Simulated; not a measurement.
Cell and atoms of molten IGZO (In10Ga10Zn5O35): The frame is taken from the liquid, at a set temperature of 2300 K (mean kinetic temperature of the stretch 2286 K), run with the CHGNet potential and a short-range wall. O atoms were pushed apart under 1.9 Å during the dynamics, to hinder bonds among them. The volume is set by the preparation, not predicted. It is a model cell: composition and starting density were chosen by hand, and all elements were melted together. Levels lie close to the Fermi energy in this frame, and no moments were tried. The stretch lasted under a few ps.

```yaml
crystal:
  lattice:
    - [9.24546, 0.00000, 0.00000]
    - [0.00000, 9.24546, 0.00000]
    - [0.00000, 0.00000, 9.24546]
  atoms:
    - { symbol: In, position: [0.13201, 0.59462, 0.65269] }
    - { symbol: In, position: [0.91720, 0.50524, 0.32357] }
    - { symbol: In, position: [0.10798, 0.78573, 0.31679] }
    - { symbol: In, position: [0.73004, 0.20203, 0.12406] }
    - { symbol: In, position: [0.21640, 0.23672, 0.52052] }
    - { symbol: In, position: [0.59981, 0.10458, 0.74859] }
    - { symbol: In, position: [0.89833, 0.12039, 0.43398] }
    - { symbol: In, position: [0.48351, 0.47393, 0.66095] }
    - { symbol: In, position: [0.02830, 0.91982, 0.73750] }
    - { symbol: In, position: [0.80631, 0.79759, 0.05262] }
    - { symbol: Ga, position: [0.84026, 0.40167, 0.66153] }
    - { symbol: Ga, position: [0.68739, 0.81669, 0.38922] }
    - { symbol: Ga, position: [0.24904, 0.32107, 0.90103] }
    - { symbol: Ga, position: [0.90244, 0.47701, 0.98684] }
    - { symbol: Ga, position: [0.24757, 0.43029, 0.21624] }
    - { symbol: Ga, position: [0.53960, 0.44340, 0.98756] }
    - { symbol: Ga, position: [0.29833, 0.00485, 0.94766] }
    - { symbol: Ga, position: [0.36192, 0.75439, 0.39965] }
    - { symbol: Ga, position: [0.98404, 0.05179, 0.05570] }
    - { symbol: Ga, position: [0.68843, 0.71462, 0.76724] }
    - { symbol: Zn, position: [0.53693, 0.02510, 0.31350] }
    - { symbol: Zn, position: [0.38085, 0.86249, 0.63720] }
    - { symbol: Zn, position: [0.46776, 0.72676, 0.09570] }
    - { symbol: Zn, position: [0.59672, 0.44238, 0.38094] }
    - { symbol: Zn, position: [0.17546, 0.74410, 0.98485] }
    - { symbol: O, position: [0.85532, 0.73923, 0.37613] }
    - { symbol: O, position: [0.86031, 0.77774, 0.78168] }
    - { symbol: O, position: [0.72051, 0.24726, 0.61201] }
    - { symbol: O, position: [0.63987, 0.61749, 0.94076] }
    - { symbol: O, position: [0.01465, 0.82955, 0.09781] }
    - { symbol: O, position: [0.06503, 0.79619, 0.54139] }
    - { symbol: O, position: [0.81240, 0.32741, 0.36229] }
    - { symbol: O, position: [0.61550, 0.84923, 0.17847] }
    - { symbol: O, position: [0.18535, 0.33105, 0.71210] }
    - { symbol: O, position: [0.00686, 0.43220, 0.52714] }
    - { symbol: O, position: [0.42666, 0.34759, 0.43665] }
    - { symbol: O, position: [0.31373, 0.87603, 0.08617] }
    - { symbol: O, position: [0.33239, 0.64061, 0.62447] }
    - { symbol: O, position: [0.07253, 0.09054, 0.58052] }
    - { symbol: O, position: [0.93014, 0.50185, 0.79515] }
    - { symbol: O, position: [0.11698, 0.30827, 0.31504] }
    - { symbol: O, position: [0.10998, 0.07220, 0.91011] }
    - { symbol: O, position: [0.70852, 0.56290, 0.60757] }
    - { symbol: O, position: [0.56899, 0.87422, 0.72243] }
    - { symbol: O, position: [0.24861, 0.60427, 0.32091] }
    - { symbol: O, position: [0.47467, 0.52389, 0.13747] }
    - { symbol: O, position: [0.40859, 0.12323, 0.84034] }
    - { symbol: O, position: [0.69375, 0.01243, 0.42187] }
    - { symbol: O, position: [0.38315, 0.45923, 0.85617] }
    - { symbol: O, position: [0.78982, 0.02322, 0.97209] }
    - { symbol: O, position: [0.53699, 0.64883, 0.40602] }
    - { symbol: O, position: [0.92424, 0.03905, 0.25243] }
    - { symbol: O, position: [0.26408, 0.24728, 0.09158] }
    - { symbol: O, position: [0.18714, 0.54355, 0.03447] }
    - { symbol: O, position: [0.50892, 0.19482, 0.20404] }
    - { symbol: O, position: [0.33909, 0.94893, 0.40821] }
    - { symbol: O, position: [0.93628, 0.29009, 0.04750] }
    - { symbol: O, position: [0.83416, 0.59957, 0.12829] }
    - { symbol: O, position: [0.22365, 0.83457, 0.77791] }
    - { symbol: O, position: [0.67031, 0.31584, 0.93383] }
```

All values below come from PBE, scalar-relativistic without spin-orbit coupling (plane waves to 420 eV, PAW). Sampling: the zone centre alone; Fermi-Dirac width 0.1 eV; no spin polarisation. One k-point is coarse where levels lie close to the Fermi energy, as here: forces can move by some tenths of an eV/Å on a denser mesh.

Problem. What static pressure (without the ions' kinetic part) does the frame have on this sampling and cutoff?

Solution. 5.39 GPa

Problem. Give the DFT forces beside those of the CHGNet potential, and the mean absolute difference of the components.

Solution. 
```json
[
 {"atom": "In1", "Fx": "-3.52", "Fy": "-1.70", "Fz": "0.17", "Fx CHGNet": "-3.15", "Fy CHGNet": "-1.59", "Fz CHGNet": "0.05"},
 {"atom": "In2", "Fx": "1.11", "Fy": "1.35", "Fz": "0.50", "Fx CHGNet": "1.28", "Fy CHGNet": "1.46", "Fz CHGNet": "0.21"},
 {"atom": "In3", "Fx": "-4.02", "Fy": "1.89", "Fz": "-0.61", "Fx CHGNet": "-3.37", "Fy CHGNet": "1.26", "Fz CHGNet": "-0.12"},
 {"atom": "In4", "Fx": "-0.34", "Fy": "-0.06", "Fz": "0.14", "Fx CHGNet": "-0.12", "Fy CHGNet": "0.07", "Fz CHGNet": "0.30"},
 {"atom": "In5", "Fx": "1.37", "Fy": "1.48", "Fz": "-2.01", "Fx CHGNet": "1.26", "Fy CHGNet": "1.68", "Fz CHGNet": "-2.04"},
 {"atom": "In6", "Fx": "2.76", "Fy": "0.38", "Fz": "0.20", "Fx CHGNet": "2.48", "Fy CHGNet": "0.57", "Fz CHGNet": "0.35"},
 {"atom": "In7", "Fx": "-0.67", "Fy": "2.39", "Fz": "3.78", "Fx CHGNet": "-0.67", "Fy CHGNet": "2.02", "Fz CHGNet": "3.67"},
 {"atom": "In8", "Fx": "0.18", "Fy": "-0.25", "Fz": "-2.12", "Fx CHGNet": "-0.06", "Fy CHGNet": "-0.38", "Fz CHGNet": "-2.15"},
 {"atom": "In9", "Fx": "-1.30", "Fy": "1.66", "Fz": "-1.44", "Fx CHGNet": "-1.27", "Fy CHGNet": "1.24", "Fz CHGNet": "-1.41"},
 {"atom": "In10", "Fx": "-2.97", "Fy": "1.62", "Fz": "-0.81", "Fx CHGNet": "-2.71", "Fy CHGNet": "1.43", "Fz CHGNet": "-1.04"},
 {"atom": "Ga11", "Fx": "-0.66", "Fy": "-0.25", "Fz": "-1.91", "Fx CHGNet": "-0.47", "Fy CHGNet": "0.01", "Fz CHGNet": "-1.83"},
 {"atom": "Ga12", "Fx": "-1.48", "Fy": "-1.77", "Fz": "-0.78", "Fx CHGNet": "-1.47", "Fy CHGNet": "-1.01", "Fz CHGNet": "-0.93"},
 {"atom": "Ga13", "Fx": "-0.84", "Fy": "-0.60", "Fz": "0.42", "Fx CHGNet": "-0.51", "Fy CHGNet": "-0.30", "Fz CHGNet": "0.79"},
 {"atom": "Ga14", "Fx": "0.42", "Fy": "-1.32", "Fz": "-0.07", "Fx CHGNet": "0.47", "Fy CHGNet": "-1.24", "Fz CHGNet": "0.02"},
 {"atom": "Ga15", "Fx": "1.08", "Fy": "-0.86", "Fz": "-2.06", "Fx CHGNet": "0.85", "Fy CHGNet": "-0.68", "Fz CHGNet": "-2.16"},
 {"atom": "Ga16", "Fx": "0.41", "Fy": "-0.49", "Fz": "-2.01", "Fx CHGNet": "-0.05", "Fy CHGNet": "-0.23", "Fz CHGNet": "-1.64"},
 {"atom": "Ga17", "Fx": "-0.07", "Fy": "1.10", "Fz": "-0.84", "Fx CHGNet": "-0.05", "Fy CHGNet": "1.09", "Fz CHGNet": "-0.79"},
 {"atom": "Ga18", "Fx": "2.85", "Fy": "-3.51", "Fz": "0.38", "Fx CHGNet": "2.13", "Fy CHGNet": "-2.98", "Fz CHGNet": "0.40"},
 {"atom": "Ga19", "Fx": "-0.72", "Fy": "1.17", "Fz": "1.45", "Fx CHGNet": "-1.05", "Fy CHGNet": "1.09", "Fz CHGNet": "1.23"},
 {"atom": "Ga20", "Fx": "-2.13", "Fy": "-1.68", "Fz": "-1.30", "Fx CHGNet": "-2.06", "Fy CHGNet": "-1.58", "Fz CHGNet": "-0.99"},
 {"atom": "Zn21", "Fx": "-3.30", "Fy": "1.38", "Fz": "-2.08", "Fx CHGNet": "-2.83", "Fy CHGNet": "1.19", "Fz CHGNet": "-1.86"},
 {"atom": "Zn22", "Fx": "-0.45", "Fy": "-0.12", "Fz": "1.08", "Fx CHGNet": "-0.49", "Fy CHGNet": "-0.19", "Fz CHGNet": "0.46"},
 {"atom": "Zn23", "Fx": "0.55", "Fy": "-0.37", "Fz": "0.00", "Fx CHGNet": "0.53", "Fy CHGNet": "-0.40", "Fz CHGNet": "-0.05"},
 {"atom": "Zn24", "Fx": "0.49", "Fy": "-0.33", "Fz": "-0.99", "Fx CHGNet": "0.70", "Fy CHGNet": "-0.28", "Fz CHGNet": "-1.13"},
 {"atom": "Zn25", "Fx": "0.09", "Fy": "-1.29", "Fz": "-0.21", "Fx CHGNet": "0.14", "Fy CHGNet": "-1.37", "Fz CHGNet": "-0.23"},
 {"atom": "O26", "Fx": "2.83", "Fy": "-1.84", "Fz": "-0.58", "Fx CHGNet": "2.76", "Fy CHGNet": "-2.01", "Fz CHGNet": "-0.48"},
 {"atom": "O27", "Fx": "3.23", "Fy": "1.86", "Fz": "1.49", "Fx CHGNet": "2.80", "Fy CHGNet": "1.92", "Fz CHGNet": "1.36"},
 {"atom": "O28", "Fx": "0.03", "Fy": "-0.84", "Fz": "1.18", "Fx CHGNet": "-0.08", "Fy CHGNet": "-0.88", "Fz CHGNet": "1.39"},
 {"atom": "O29", "Fx": "0.07", "Fy": "2.23", "Fz": "-1.78", "Fx CHGNet": "0.27", "Fy CHGNet": "2.25", "Fz CHGNet": "-1.90"},
 {"atom": "O30", "Fx": "2.48", "Fy": "0.64", "Fz": "0.13", "Fx CHGNet": "2.18", "Fy CHGNet": "0.67", "Fz CHGNet": "0.13"},
 {"atom": "O31", "Fx": "0.80", "Fy": "-1.07", "Fz": "-0.29", "Fx CHGNet": "0.73", "Fy CHGNet": "-1.09", "Fz CHGNet": "-0.52"},
 {"atom": "O32", "Fx": "-3.38", "Fy": "-1.11", "Fz": "-1.23", "Fx CHGNet": "-3.39", "Fy CHGNet": "-0.99", "Fz CHGNet": "-1.50"},
 {"atom": "O33", "Fx": "0.31", "Fy": "0.17", "Fz": "0.96", "Fx CHGNet": "0.27", "Fy CHGNet": "0.36", "Fz CHGNet": "1.27"},
 {"atom": "O34", "Fx": "0.20", "Fy": "1.19", "Fz": "1.45", "Fx CHGNet": "0.28", "Fy CHGNet": "1.26", "Fz CHGNet": "1.53"},
 {"atom": "O35", "Fx": "-0.41", "Fy": "1.45", "Fz": "0.68", "Fx CHGNet": "-0.31", "Fy CHGNet": "1.41", "Fz CHGNet": "1.07"},
 {"atom": "O36", "Fx": "-1.31", "Fy": "-0.25", "Fz": "2.19", "Fx CHGNet": "-1.29", "Fy CHGNet": "-0.28", "Fz CHGNet": "2.41"},
 {"atom": "O37", "Fx": "0.57", "Fy": "-1.29", "Fz": "0.93", "Fx CHGNet": "0.31", "Fy CHGNet": "-0.94", "Fz CHGNet": "0.63"},
 {"atom": "O38", "Fx": "2.97", "Fy": "0.95", "Fz": "-1.53", "Fx CHGNet": "2.77", "Fy CHGNet": "0.87", "Fz CHGNet": "-1.78"},
 {"atom": "O39", "Fx": "-2.06", "Fy": "-1.27", "Fz": "0.01", "Fx CHGNet": "-1.89", "Fy CHGNet": "-1.34", "Fz CHGNet": "0.00"},
 {"atom": "O40", "Fx": "1.58", "Fy": "0.84", "Fz": "1.49", "Fx CHGNet": "1.16", "Fy CHGNet": "0.46", "Fz CHGNet": "1.67"},
 {"atom": "O41", "Fx": "0.48", "Fy": "0.50", "Fz": "0.28", "Fx CHGNet": "0.68", "Fy CHGNet": "0.63", "Fz CHGNet": "0.52"},
 {"atom": "O42", "Fx": "0.28", "Fy": "-0.28", "Fz": "-0.65", "Fx CHGNet": "0.36", "Fy CHGNet": "-0.41", "Fz CHGNet": "-0.57"},
 {"atom": "O43", "Fx": "-1.46", "Fy": "-0.65", "Fz": "1.36", "Fx CHGNet": "-1.29", "Fy CHGNet": "-0.72", "Fz CHGNet": "1.45"},
 {"atom": "O44", "Fx": "-0.12", "Fy": "0.42", "Fz": "-0.35", "Fx CHGNet": "0.17", "Fy CHGNet": "0.31", "Fz CHGNet": "-0.31"},
 {"atom": "O45", "Fx": "-1.00", "Fy": "1.35", "Fz": "0.64", "Fx CHGNet": "-0.85", "Fy CHGNet": "1.38", "Fz CHGNet": "0.62"},
 {"atom": "O46", "Fx": "-2.03", "Fy": "0.42", "Fz": "4.29", "Fx CHGNet": "-1.77", "Fy CHGNet": "0.08", "Fz CHGNet": "3.92"},
 {"atom": "O47", "Fx": "-1.10", "Fy": "0.50", "Fz": "-0.01", "Fx CHGNet": "-0.97", "Fy CHGNet": "0.55", "Fz CHGNet": "0.15"},
 {"atom": "O48", "Fx": "1.12", "Fy": "-0.66", "Fz": "2.71", "Fx CHGNet": "0.85", "Fy CHGNet": "-0.93", "Fz CHGNet": "2.45"},
 {"atom": "O49", "Fx": "1.85", "Fy": "0.27", "Fz": "0.01", "Fx CHGNet": "1.76", "Fy CHGNet": "-0.06", "Fz CHGNet": "0.03"},
 {"atom": "O50", "Fx": "0.45", "Fy": "-0.19", "Fz": "0.24", "Fx CHGNet": "0.42", "Fy CHGNet": "0.07", "Fz CHGNet": "0.06"},
 {"atom": "O51", "Fx": "0.61", "Fy": "2.64", "Fz": "-0.03", "Fx CHGNet": "0.45", "Fy CHGNet": "2.57", "Fz CHGNet": "-0.11"},
 {"atom": "O52", "Fx": "0.95", "Fy": "-1.20", "Fz": "-4.77", "Fx CHGNet": "1.10", "Fy CHGNet": "-1.07", "Fz CHGNet": "-4.45"},
 {"atom": "O53", "Fx": "0.34", "Fy": "0.83", "Fz": "-0.99", "Fx CHGNet": "0.19", "Fy CHGNet": "0.86", "Fz CHGNet": "-1.52"},
 {"atom": "O54", "Fx": "-1.43", "Fy": "-1.10", "Fz": "0.13", "Fx CHGNet": "-1.54", "Fy CHGNet": "-1.04", "Fz CHGNet": "0.26"},
 {"atom": "O55", "Fx": "1.45", "Fy": "0.10", "Fz": "-0.31", "Fx CHGNet": "1.49", "Fy CHGNet": "-0.07", "Fz CHGNet": "-0.42"},
 {"atom": "O56", "Fx": "0.45", "Fy": "-0.27", "Fz": "0.74", "Fx CHGNet": "0.65", "Fy CHGNet": "-0.54", "Fz CHGNet": "0.90"},
 {"atom": "O57", "Fx": "-0.10", "Fy": "-0.16", "Fz": "0.67", "Fx CHGNet": "-0.28", "Fy CHGNet": "-0.18", "Fz CHGNet": "0.57"},
 {"atom": "O58", "Fx": "1.18", "Fy": "-3.21", "Fz": "0.66", "Fx CHGNet": "1.27", "Fy CHGNet": "-3.14", "Fz CHGNet": "0.52"},
 {"atom": "O59", "Fx": "0.99", "Fy": "-0.07", "Fz": "2.28", "Fx CHGNet": "0.91", "Fy CHGNet": "0.26", "Fz CHGNet": "2.65"},
 {"atom": "O60", "Fx": "0.32", "Fy": "-0.77", "Fz": "-0.84", "Fx CHGNet": "0.34", "Fy CHGNet": "-1.13", "Fz CHGNet": "-1.12"}
]
```
(forces in eV/Å)
Mean absolute difference 0.179 eV/Å against an r.m.s. DFT component of 1.47 eV/Å.
